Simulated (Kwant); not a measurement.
Computed with Kwant: Hückel tight-binding model, one pz orbital an atom, one spin, coherent transport at 0 K. Conductance is in e²/h.

System: π system c1ccc2cc3cc4ccccc4cc3cc2c1 between two chain leads. The π system is taken as planar. Atoms are numbered from 0 in the order of the SMILES. Site energies (eV, carbon 0): [0.0, 0.0, 0.0, 0.0, 0.0, 0.0, 0.0, 0.0, 0.0, 0.0, 0.0, 0.0, 0.0, 0.0, 0.0, 0.0, 0.0, 0.0]. Bonds (i, j, β in eV): (0,1,-2.4) (1,2,-2.4) (2,3,-2.4) (3,4,-2.4) (4,5,-2.4) (5,6,-2.4) (6,7,-2.4) (7,8,-2.4) (8,9,-2.4) (9,10,-2.4) (10,11,-2.4) (11,12,-2.4) (12,13,-2.4) (13,14,-2.4) (14,15,-2.4) (15,16,-2.4) (16,17,-2.4) (17,0,-2.4) (16,3,-2.4) (14,5,-2.4) (12,7,-2.4). Leads: chains of hopping −3.6 eV, joined by −0.72 eV to atoms 0 and 10.

Site energies and bond integrals are typed Hückel values.

Sweep values stay those of the base run.

One input was changed, with this effect: transmission at E = 0 < 1e-12 → 0.0023.

**Question.** Which change was it?
A. contacts moved from atoms [0, 10] to [0, 15]
B. contacts moved from atoms [0, 10] to [0, 13]
C. contacts moved from atoms [0, 10] to [2, 6]
D. contacts moved from atoms [0, 10] to [2, 8]
E. contacts moved from atoms [0, 10] to [2, 15]
F. contacts moved from atoms [0, 10] to [4, 13]

**Answer.** B, contacts moved from atoms [0, 10] to [0, 13]
